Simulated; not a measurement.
The parent structure is Zr in the hcp (Mg type) structure (space group P6_3/mmc, No. 194; relaxed with 0.1 eV smearing).

```yaml
crystal:
  lattice:
    - [3.23075, 0.00000, 0.00000]
    - [-1.61538, 2.79791, 0.00000]
    - [0.00000, 0.00000, 5.17925]
  atoms:
    - { symbol: Zr, position: [0.33333, 0.66667, 0.75000] }
    - { symbol: Zr, position: [0.66667, 0.33333, 0.25000] }
```

Cartesian axes are those of the cell as printed.

The values are results of PBE (plane waves to 420 eV, PAW, no SOC), earlier PAW set, not measurements.

Now apply this change: the cell is compressed by 4.08 % along x with no lateral relaxation; the atoms relax in the strained cell.

Q: Predict the stress tensor and what it implies for the stiffness.

A: Stress of the strained cell less that of the base (GPa, compression positive):
```
    5.9     0.0     0.0
    0.0     3.1     0.0
    0.0     0.0     2.8
```

Then −Δσ_ii/ε with ε = -0.0408 gives secant stiffness values (nonlinear terms included at this strain): C11 ≈ 145 GPa, C12 ≈ 75 GPa and C13 ≈ 70 GPa.

As a check, the harmonic strain energy −½ V₀ Δσ:ε is 18 meV/atom; the computed energy rise is 17 meV/atom.

No phonon test of stability was made. The final runs are not spin-polarised.

The program is a quantum-chemistry and plane-wave code.
